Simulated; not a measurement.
```yaml
crystal:
  lattice:
    - [3.21756, 0.00000, 0.00000]
    - [-1.60878, 2.78649, 0.00000]
    - [0.00000, 0.00000, 23.60856]
  atoms:
    - { symbol: Ga, position: [0.00000, 0.00000, 0.99990] }
    - { symbol: N, position: [0.00000, 0.00000, 0.08347] }
    - { symbol: Ga, position: [0.66667, 0.33333, 0.11090] }
    - { symbol: N, position: [0.66667, 0.33333, 0.19453] }
    - { symbol: Ga, position: [0.33333, 0.66667, 0.22216] }
    - { symbol: N, position: [0.33333, 0.66667, 0.30571] }
    - { symbol: Ga, position: [0.66667, 0.33333, 0.33323] }
    - { symbol: N, position: [0.66667, 0.33333, 0.41680] }
    - { symbol: Ga, position: [0.33333, 0.66667, 0.44424] }
    - { symbol: N, position: [0.33333, 0.66667, 0.52787] }
    - { symbol: Ga, position: [0.00000, 0.00000, 0.55549] }
    - { symbol: N, position: [0.00000, 0.00000, 0.63904] }
    - { symbol: Ga, position: [0.33333, 0.66667, 0.66656] }
    - { symbol: N, position: [0.33333, 0.66667, 0.75013] }
    - { symbol: Ga, position: [0.00000, 0.00000, 0.77757] }
    - { symbol: N, position: [0.00000, 0.00000, 0.86120] }
    - { symbol: Ga, position: [0.66667, 0.33333, 0.88882] }
    - { symbol: N, position: [0.66667, 0.33333, 0.97238] }
```

The numbers are results of PBE (plane waves to 420 eV, PAW), not measurements. Spin–orbit coupling is left out; PBE gaps are too small against experiment. Its k-point mesh 9×9×2, Fermi–Dirac width 0.01 eV.

**Question.** Which polytype is this, and how does it compare with the cubic form?

**Answer.** GaN 9R (hch), stacking ACBCBABAC, hexagonality 67 %, space group R3m (a stacking that need not occur in nature); -3.7 meV/atom against 3C, layer spacing over a = 0.8153 (ideal 0.8165), PBE gap 1.65 eV.
